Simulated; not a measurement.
The parent structure is BN in the zinc blende structure (space group F-43m, No. 216; a = 3.625 Å). Axes: x, y, z lie along the cube axes.

Computed with PBE (PAW; 420 eV plane waves; without spin-orbit coupling).

Perturbation: the cell is stretched by 1.50 % along z with no lateral relaxation; the atoms relax in the strained cell.

Question: Predict the stress tensor and what it implies for the stiffness.

Answer: Stress of the strained cell less that of the base (GPa, compression positive):
```
  -2.33    0.00    0.00
   0.00   -2.33    0.00
   0.00    0.00  -11.47
```

Then −Δσ_ii/ε with ε = 0.0150 gives secant stiffness values (nonlinear terms included at this strain): C33 ≈ 765 GPa, C13 ≈ 155 GPa and C23 ≈ 155 GPa.

Stability against distortions was not tested.
